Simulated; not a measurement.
Defect: interstitial In in silicon, charge state +1. All values below come from PBE, PAW (plane waves to 420 eV).

Cell of 64 host sites held at the relaxed PBE lattice; a 2×2×2 k-point mesh shifted by half a step; Fermi-Dirac width 0.01 eV, spin-restricted; finite-size errors left in. Energies are static. The charge state is imposed; whether it is stable for some Fermi level was not computed. Sites that were not tried may lie lower.

Barriers: single points on a 3×3×3 k-point mesh shifted by half a step at the bands' geometries.

The step: several atoms move together, Si the farthest. Atoms about the jump, Cartesian Å from the middle of the jump, before and after:

| atom | x0 | y0 | z0 | x1 | y1 | z1 |
|---|---|---|---|---|---|---|
| Si1 | -0.41 | -0.41 | -0.41 | 0.41 | 0.41 | 0.41 |
| Si2 | 0.72 | -2.12 | 0.72 | 0.71 | -2.16 | 0.71 |
| Si3 | 0.72 | 0.72 | -2.11 | 0.71 | 0.71 | -2.16 |
| Si4 | -2.12 | 0.72 | 0.72 | -2.16 | 0.71 | 0.71 |
| In5 | -1.82 | -1.82 | -1.81 | -1.04 | -1.04 | -1.04 |
| Si6 | 2.04 | -0.73 | 2.05 | 2.06 | -0.75 | 2.07 |
| Si7 | 2.04 | 2.04 | -0.73 | 2.06 | 2.06 | -0.75 |
| Si8 | -0.73 | 2.04 | 2.05 | -0.75 | 2.06 | 2.07 |
| Si9 | 3.37 | 0.63 | 0.63 | 3.39 | 0.63 | 0.63 |
| Si10 | 0.63 | 0.63 | 3.37 | 0.63 | 0.63 | 3.40 |
| Si11 | 0.63 | 3.37 | 0.63 | 0.63 | 3.39 | 0.63 |

### Question
Predict the transition state.

### Answer

```
atom      x      y      z
----  -----  -----  -----
Si1    0.03   0.02   0.03
Si2    0.70  -2.17   0.71
Si3    0.70   0.70  -2.17
Si4   -2.17   0.71   0.71
In5   -1.44  -1.42  -1.42
Si6    2.04  -0.77   2.04
Si7    2.04   2.04  -0.77
Si8   -0.77   2.04   2.05
Si9    3.35   0.62   0.62
Si10   0.62   0.62   3.35
Si11   0.62   3.35   0.62
```
It lies 0.42 eV above the start and 0.42 eV above the end. The program found a first-order saddle point.
